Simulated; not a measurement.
Take TlCl in the CsCl type structure (space group Pm-3m, No. 221; a = 3.900 Å) as the base. Axes: x, y, z lie along the cube axes.

All numbers come from PBE (plane waves to 420 eV, PAW, no SOC).

Modification: uniaxial strain ε_zz = +1.50 %, all other strain components held at zero, atoms relaxed at fixed cell.

**Question.** Predict the stress tensor and what it implies for the stiffness.

**Answer.** Stress of the strained cell less that of the base (GPa, compression positive):
```
  -0.19    0.00    0.00
   0.00   -0.19    0.00
   0.00    0.00   -0.58
```

Then −Δσ_ii/ε with ε = 0.0150 gives secant stiffness values (nonlinear terms included at this strain): C33 ≈ 39 GPa.

Whether these cells are dynamically stable was not tested.

The program is a quantum-chemistry and plane-wave code.
